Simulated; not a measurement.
Abridged output:

```
Relaxation: its limit of steps is 60 (relax.max_steps)
Pseudopotential: N, paw, valence charge 5
Pseudopotential: Si, paw, valence charge 4
Crystal: 14 atoms, lattice volume = 134.987 Å³
Basis set: ecut = 420 eV, 2659 PW (Γ), exchange–correlation on 80×80×80 points (8 copies of the dense FFT grid, shifted against one another)
Bands: 46, of which v1, the nominal top of the filled ones, is band 32 counted from 1 (31 counted from 0)
Symmetry: 24 space group operations
k-points: 16 of 216 (time reversal used)
Functional: x = pbesol(κ = 0.804, μ = 0.12345679012345678), c = pbesol(β = 0.046)
SCF iter   1: F=—  HF=-6772.675103 eV  |F-HF|=—  |Δ(HF+E_count)|=         —  Δρ=1.18e-2  dr2=1.75e-1  ethr=1.77e-3  ⟨swp⟩=6.8  Hψ=3716  notcnv=0  defer=22
SCF iter   2: F=—  HF=-6772.624093 eV  |F-HF|=—  |Δ(HF+E_count)|=   5.10e-2  Δρ=2.31e-3  dr2=4.96e-3  ethr=2.74e-4  ⟨swp⟩=2.3  Hψ=1367  notcnv=0  defer=111
SCF 1 converged in 6 iterations: F = -6772.623775 eV  dr2 = 3.17e-9
relax step   1: F+E_penalty+E_count = -6772.62377462 eV  Δ(F+E_penalty+E_count) = +0.000e0 eV  max|allowed force component| = 3.869e-4 eV/Å  Δτ_max = 0.0000 Å  P = -1.002 GPa  Ω = 134.987 Å³  (6 SCF iters, dr2 threshold 1.00e-7 eV, accepted)
[... steps 2 to 5 left out ...]
relax step   6: F+E_penalty+E_count = -6772.61865714 eV  Δ(F+E_penalty+E_count) = -2.664e-4 eV  max|allowed force component| = 3.913e-4 eV/Å  Δτ_max = 0.0000 Å  P = -2.002 GPa  Ω = 135.517 Å³  stress off target by 2.01e-3 GPa  SCF on the basis re-selected at this cell (its energy is not comparable with the rows above)  (4 SCF iters)
SCF converged after 4 iterations
Free energy (F): -6772.618657 eV
Internal energy: -6772.618657 eV  (E = F + TS)
E sigma→0 (E₀):  -6772.618657 eV
Fermi energy:    11.280582 eV
--- Forces (eV/Å), atoms counted from 1 ---
  atom   1  N      0.00039133     0.00039133     0.00039133
  atom   2  N      0.00039133    -0.00039133    -0.00039133
  atom   3  N     -0.00039133    -0.00039133     0.00039133
[...]
--- Stress (GPa, compression-positive) ---
       -2.002015      -0.000000       0.000000
        0.000000      -2.002015       0.000000
        0.000000       0.000000      -2.002015
  P = ⅓ Tr σ = -2.0020 GPa (-20.020 kbar)
--- Relaxed structure (4 steps of the walk, 4 accepted, 2 SCFs on fresh bases) ---
  cell:  # Å, volume = 135.5167 Å³
    - [-3.2357694540006228, 3.2357694540006228, 3.2357694540006228]
    - [3.2357694540006228, -3.2357694540006228, 3.2357694540006228]
    - [3.2357694540006228, 3.2357694540006228, -3.2357694540006228]
  atoms:
    - { symbol: N, position: [0.5621284277778041, 0.5621284277778041, 0.5621284277778041] }
    - { symbol: N, position: [0.43787157222219586, 0.5, 0.0] }
    - { symbol: N, position: [0.5, 0.0, 0.9378715722221957] }
    - { symbol: N, position: [0.0, 0.43787157222219586, 0.5] }
    - { symbol: N, position: [0.9378715722221957, 0.5, 0.0] }
    - { symbol: N, position: [0.0621284277778042, 0.0621284277778042, 0.0621284277778042] }
    - { symbol: N, position: [0.0, 0.9378715722221957, 0.5] }
    - { symbol: N, position: [0.5, 0.0, 0.43787157222219586] }
    - { symbol: Si, position: [0.25, 0.12499999999999994, 0.875] }
    - { symbol: Si, position: [0.8749999999999999, 0.25, 0.12499999999999989] }
    - { symbol: Si, position: [0.75, 0.375, 0.625] }
    - { symbol: Si, position: [0.625, 0.75, 0.375] }
    - { symbol: Si, position: [0.12499999999999994, 0.875, 0.25] }
    - { symbol: Si, position: [0.375, 0.625, 0.75] }
```

**Question.** What was computed, and what are the main results?

**Answer.** Si3N4 in a cubic I-43d structure (not the familiar α, β or spinel-type γ phase), 14 atoms in the cell, with Kohn–Sham DFT with the PBEsol functional, run with PAW and 420 eV plane waves, spin-orbit coupling left out, from a series relaxed to a target (pressure −2 GPa). The last SCF converged to F = -6772.618657 eV, or -483.7585 eV per atom, at a pressure of -2.00 GPa. The total energy compares only with runs of the same code, potentials and settings.

Load acts through the strain it causes; cell and atoms are relaxed under it. Stability against distortions was not tested. The cell was made from Si3N4 (space group I-43d, No. 220) by this change: pressure −2 GPa.

Keys are those of the program.
